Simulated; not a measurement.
Start from ScAl$_{3}$ in the Cu3Au type structure (space group Pm-3m, No. 221; a = 4.1067 Å; relaxed with 0.1 eV smearing). Axes: x, y, z lie along the cube axes.

All numbers come from Kohn–Sham DFT with the PBE functional, run with PAW and 420 eV plane waves, no spin-orbit coupling.

One thing is altered: the cell is stretched by 2.40 % along z with no lateral relaxation; the atoms relax in the strained cell.

Q: Predict the stress tensor and what it implies for the stiffness.

A: Stress of the strained cell less that of the base (GPa, compression positive):
```
   -0.9     0.0     0.0
    0.0    -0.9     0.0
    0.0     0.0    -4.0
```

Then −Δσ_ii/ε with ε = 0.0240 gives secant stiffness values (nonlinear terms included at this strain): C33 ≈ 167 GPa, C13 ≈ 36 GPa and C23 ≈ 36 GPa.

As a check, the harmonic strain energy −½ V₀ Δσ:ε is 5.2 meV/atom; the computed energy rise is 5.3 meV/atom.

Stability against distortions was not tested. All final runs are without spin polarisation.
